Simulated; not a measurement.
# LiF: biaxial strain +1.00 %, plane normal [001], relaxed out of plane

The reference is LiF in the rock salt structure (space group Fm-3m, No. 225; a = 4.068 Å). Axes: x, y, z lie along the cube axes.

The change: tensile biaxial strain of 1.00 % in the plane normal to [001], as in epitaxy on a mismatched substrate; the out-of-plane cell vector and the atoms relax.

Calculations: PBE/PAW, no spin-orbit coupling. Settings: 14×14×14 k-points, 0.05 eV Fermi–Dirac smearing.

```csv
quantity,base,changed,shift
volume per atom,8.42 Å³,8.51 Å³,+0.098 Å³
shortest interatomic distance,2.034 Å,2.017 Å,-0.017 Å
energy relative to the base (free energy F),0 meV/atom,+0.6 meV/atom,+0.6 meV/atom
"pressure (mean of the normal stresses, compression positive)",0.00 GPa,-0.72 GPa,-0.72 GPa
band gap,8.83 eV,8.72 eV,-0.11 eV
gap character,direct at Γ,direct at Γ,–
electron mass,0.86 mₑ (at Γ),0.86 mₑ (at Γ),–
"valence-band top at Γ (three highest levels, from the VBM)",–,"0.00, 0.00, -0.04 eV",–
out-of-plane strain,–,-0.83 %,–
ratio −ε⊥/ε∥,–,0.83,–
mean in-plane stress (compression positive),–,-1.1 GPa,–
```

Masses are band curvatures over ±0.01 Å⁻¹ around the edge. No phonon test of stability was made. k-point labels follow each cell's own Brillouin zone.
